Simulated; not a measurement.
How far PBE and PBEsol part for CrPdO2

Consider CrPdO2 (space group R-3m, No. 166; a = 2.9705 Å, c = 18.1187 Å (hexagonal axes); ferromagnetic; a model cell, its experimental status unchecked).

(Cell as relaxed with PBE.)

Levels (PAW): PBE (420 eV, spin-orbit coupling left out); PBEsol (420 eV, no SOC).

Each level relaxes its own structure.

```csv
quantity,PBE,PBEsol
volume per atom,11.54 Å³,11.02 Å³
lattice parameter a,2.970 Å,2.919 Å
lattice parameter c,18.119 Å,17.924 Å
band gap,zero,zero
magnetic state,ferromagnetic,ferromagnetic
largest site moment,2.33 μB,2.26 μB
```

PBE's volume per atom lies 0.515 Å³ above PBEsol's (4.7 %); PBE's lattice parameter a lies 0.051 Å above PBEsol's (1.8 %); PBE's lattice parameter c lies 0.195 Å above PBEsol's (1.1 %); PBE's largest site moment lies 0.07 μB above PBEsol's; the two agree on the band gap and magnetic state. Neither level is exact; PBEsol is the comparison here, not a measurement.

Whether these cells are dynamically stable was not tested. No Hubbard U is applied and the magnetic state is the run's own (CrPdO2 ferromagnetic); other magnetic orders, which need larger cells, were not tried and can change the gap.
